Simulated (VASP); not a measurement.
## HfO2: energy against strain

HfO2 (fluorite, Fm-3m, 10.876 Å³/atom and stress up to 0.25 GPa in the relaxed cell, cube axes along x, y and z) under a strain ε along a cube axis (axis z), the other axes held. PBE in VASP (plane waves, PAW), 600 eV, 10×10×10 Γ-centred mesh, Gaussian smearing 0.05 eV; ions are relaxed, or left where forces stay under 0.02 eV/Å, within the symmetry of each cell.

Here s stands for strain and y for E less E0.

```
strain (%)  E less E0 (meV/atom)
----------  --------------------
-3.00                          ?
-1.50                       4.63
-1.00                       2.10
-0.50                       0.56
0.00                        0.00
0.50                        0.43
1.00                        1.77
1.50                        4.02
```

Fit y of the 7 rows that show it with a parabola. Least squares gives y = 0.012 - 0.1871·s + 1.9181·s². Residuals (row less fit): 0.022, -0.017, -0.025, -0.012, 0.032, 0.027, -0.027; standard error 0.032 (degrees of freedom: 4). Twice the quadratic coefficient over the volume, 2 × 1.9181 meV × 10⁴ × 0.1602 / 10.876 Å³, is the elastic constant C11 = 565 ± 4 GPa (± standard error of the fit, which holds the terms cut off).

Question: Estimate the missing y (s = -3.00); what did the run itself give?

Answer: y = 0.012 - 0.1871 × (-3.0) + 1.9181 × (-3.0)² = 17.836 meV/atom. The calculation gives 18.44 meV/atom, 0.604 meV/atom above the prediction (3.3 % of the range of y in the table). The row lies outside the fitted rows, so this is an extrapolation. From the scatter of the fitted rows alone, a prediction at this place has a standard error of 0.121 meV/atom, so the miss is 5.0 times that.

A polynomial of degree 3 through the 12 other runs of the series gives 18.43 there, so most of the miss is curvature that the fit leaves out. The primitive cell can neither tilt nor turn polar against its symmetry, as such crystals can under strain. HfO2 is here the high-temperature cubic form, which is unstable at 0 K; the monoclinic form is the stable one. Rows are the converged runs of the series near zero and its far end; series whose fitted rows scatter by over a few per cent of the range, as at a crossing or softening among them, aren't shown in this form, nor equations of state whose B0' disagrees with the runs' pressures. Most that stay on the fit to the last digits aren't either.
